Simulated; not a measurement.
The parent structure is Ba in the bcc (W type) structure (space group Im-3m, No. 229; relaxed with 0.1 eV smearing).

```
CELL_PARAMETERS angstrom
     -2.51206     2.51206     2.51206
      2.51206    -2.51206     2.51206
      2.51206     2.51206    -2.51206
ATOMIC_POSITIONS crystal
  Ba 0.00000 0.00000 0.00000
```

Cartesian axes are those of the cell as printed.

Level of theory: Kohn–Sham DFT with the PBE functional, run with PAW and 420 eV plane waves, scalar-relativistic without spin-orbit coupling.

Before the change:

```
Item        Value
--------  -------
Pressure  0.0 GPa
```

It is then changed as follows: a pure shear with ε_yz = ε_zy = 0.0065, atoms relaxed at fixed cell.

Problem. What does the calculation give for the energy relative to the base after the change?

Solution. The energy rises by 0.3 meV/atom.

Problem. Estimate the effect on the pressure.

Solution. The pressure (mean of the normal stresses, compression positive) is still 0.0 GPa.

The cells carry an imposed strain or load. Whether these cells are dynamically stable was not tested.
